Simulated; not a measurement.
**Predicting one run from its neighbours: the energy against the mesh, ZnS (P3m1, 4 atoms in the cell)**

```yaml
crystal:
  lattice:
    - [1.90045, -3.29168, 0.00000]
    - [1.90045, 3.29168, 0.00000]
    - [0.00000, 0.00000, 6.22870]
  atoms:
    - { symbol: Zn, position: [0.66667, 0.33333, 0.50803] }
    - { symbol: Zn, position: [0.33333, 0.66667, 0.00000] }
    - { symbol: S, position: [0.66667, 0.33333, 0.87500] }
    - { symbol: S, position: [0.33333, 0.66667, 0.37500] }
```

Method: PBEsol, default PAW files made with PBE (plane waves).

Base settings: basis.ecutwfc = 420 eV; kpoints.mp_grid.grid = 8 8 4; hamiltonian.xc = pbesol; hamiltonian.pseudopotentials = {kind: paw} (the program's default PAW files); scf.occupations.method = fermi_dirac; scf.occupations.width = 0.02 eV.

The last step of the ladder, which sets the zero, is kpoints.mp_grid.grid = 22 22 12.

The starting cell has typed, rounded lattice constants, without a prior relaxation at this level. Its lattice was rescaled by up to half a per cent. One atom was moved a little off its site on purpose.

The meshes are centred on Γ.

In a gapped crystal the sum over the mesh converges exponentially with the size of the supercell that the mesh stands for: ln(ΔF) = a + b·N.

| kpoints.mp_grid.grid | divisions along the first axis | F less the last step's (meV/atom) | ln of it |
|---|---|---|---|
| 2 2 1 | 2 | 264.11 | 5.576 |
| 3 3 2 | 3 | ? | ? |
| 4 4 2 | 4 | 12.83 | 2.552 |
| 4 4 3 | 4 | 13.58 | 2.609 |
| 5 5 3 | 5 | 3.77 | 1.327 |

### Question
Fit the line to the 4 rows given and predict the withheld one.

### Answer
Means: x̄ = 3.7500, ȳ = 3.0160. Σ(x − x̄)(y − ȳ) = -6.809 and Σ(x − x̄)² = 4.750, so b = -1.433 and a = ȳ − b·x̄ = 8.3897; each further division cuts the miss by a factor of 4.2. The largest residual of the fitted rows is 0.11. At x = 3 the line gives 4.091, that is 59.8 meV/atom. The run gave 59.39 meV/atom, a miss of 0.41 meV/atom (1 %). The table is a window of a longer ladder. The rows were chosen because the form fits them, the withheld one included, so this shows the method and is no test of the form.

Left out of this page: 12 runs of the series outside the window shown, repeating another row's setting, or not comparable.

Keys are those of the program.
